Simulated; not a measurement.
**What biaxial strain +4.24 %, plane normal [001], relaxed out of plane does to MoS2**

The parent structure is MoS2 in the 3R-MoS2 type structure (space group R3m, No. 160; layered, stacked along the Cartesian z axis).

```
MoS2
1.0
    1.58761     0.91661     6.19494
   -1.58761     0.91661     6.19494
    0.00000    -1.83321     6.19494
Mo S
1 2
Cartesian
  0.00000   0.00000   0.00009
  0.00000   0.00000  13.94411
  0.00000   0.00000  10.83494
```

Cartesian axes are those of the cell as printed.

One thing is altered: tensile biaxial strain of 4.24 % in the plane normal to [001], as in epitaxy on a mismatched substrate; the out-of-plane cell vector and the atoms relax.

Method: r2SCAN+rVV10, spin-orbit coupling left out. Γ-centred 12×12×12 mesh, Fermi–Dirac width 0.05 eV.

The volume per atom grows by 1.08 Å³ to 19.11 Å³ and the space group is still R3m (No. 160). The shortest interatomic distance rises by 0.065 bohr (4.542 bohr → 4.607 bohr) and the energy rises by 54 meV/atom. The pressure (mean of the normal stresses, compression positive) drops by 7.056 GPa, from -0.01 GPa to -7.06 GPa and the band gap shrinks by 0.817 eV to 0.21 eV. The gap character becomes indirect, T → k = (1/3, -1/3, 0) in the run's primitive reciprocal basis (base: indirect, T → k = (0.167, -1/2, -0.167) in the run's primitive reciprocal basis) and the smallest direct gap falls by 0.43 eV (1.79 eV → 1.36 eV). The width of the top valence band rises by 0.09 eV (1.81 eV → 1.90 eV) and the hole mass becomes 1.3 mₑ along k, 0.45 mₑ across (at T) (base: 0.85 mₑ along k, 0.69 mₑ across (at T)). The out-of-plane strain amounts to -2.44 % and the ratio −ε⊥/ε∥ is 0.58. The mean in-plane stress (compression positive) is -10.6 GPa.

Final structure (turned so that z lies along the plane normal):

```
CELL_PARAMETERS angstrom
      3.30984     0.00000     0.00000
      1.65492     2.86641     0.00000
      1.65492    -0.95547     6.04358
ATOMIC_POSITIONS crystal
  Mo 0.99999 0.00001 0.00002
  S  0.49971 0.75015 0.25044
  S  0.83371 0.58315 0.74944
```

Effective masses come from finite differences of ±0.01 Å⁻¹. Along k means along the line from Γ to the band edge. Whether these cells are dynamically stable was not tested. The zero or small gap of MoS2 under biaxial strain +4.24 %, plane normal [001], relaxed out of plane can change with the level of theory.
